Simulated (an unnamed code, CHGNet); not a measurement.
For CaAlSiH (P3m1, No. 156, 4 atoms in the cell; start mp-568177), the machine-learned potential CHGNet 0.3.0 (trained on PBE and PBE+U data) gives:

```
Property              Result
-------------------  -------
lattice parameter a  4.188 Å
c axis length        4.529 Å
```

### Question
What does PBEsol (plane waves, PAW; the unnamed code) give for the same quantities?

### Answer

- lattice constant a: 4.123 Å (falls by 1.6 %)
- lattice parameter c: 4.551 Å (increases by 0.5 %)

Changes are worked out from the printed values.

Unless a cell is named, each level is at its own relaxed cell (CHGNet 0.3.0 17.20, PBEsol 16.75 Å³/atom).

Caveats: the relaxation could not lower the start's symmetry, so the cell can be a saddle point above a distorted one (CHGNet 0.3.0, PBEsol). The unnamed code's density-functional and Hartree–Fock values are scalar-relativistic unless marked +SOC, with PAW data made under PBE.

A start named mp-… is a Materials Project structure, which need not be a measured phase.
